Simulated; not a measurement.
The reference is Y3Si5 (space group P-62m, No. 189; a hypothetical phase, not in the database extracts checked).

```
CELL_PARAMETERS angstrom
      6.59141     0.00000     0.00000
     -3.29571     5.70833     0.00000
      0.00000     0.00000     4.18882
ATOMIC_POSITIONS crystal
  Y  0.00000 0.64755 0.00000
  Y  0.64755 0.00000 0.00000
  Y  0.35245 0.35245 0.00000
  Si 0.66667 0.33333 0.50000
  Si 0.33333 0.66667 0.50000
  Si 0.00000 0.27015 0.50000
  Si 0.27015 0.00000 0.50000
  Si 0.72985 0.72985 0.50000
```

Cartesian axes are those of the cell as printed.

Method: PBE, PAW, cutoff 420 eV, without spin-orbit coupling.

Modification: an isotropic linear strain of −2.38 %; the atoms relax in the strained cell.

Predict the stress tensor and what it implies for the stiffness.

Stress of the strained cell less that of the base (GPa, compression positive):
```
    6.3     0.0     0.0
    0.0     6.3     0.0
    0.0     0.0     7.8
```

Then B = −ΔP/(ΔV/V₀) with ΔV/V₀ = -0.0697 gives secant stiffness values (nonlinear terms included at this strain): B (at held cell shape, above the free-shape value) ≈ 98 GPa.

As a check, the harmonic strain energy −½ V₀ Δσ:ε is 30 meV/atom; the computed energy rise is 27 meV/atom.

Stability against distortions was not tested. The final runs are not spin-polarised. An odd electron count without spin: Y3Si5.
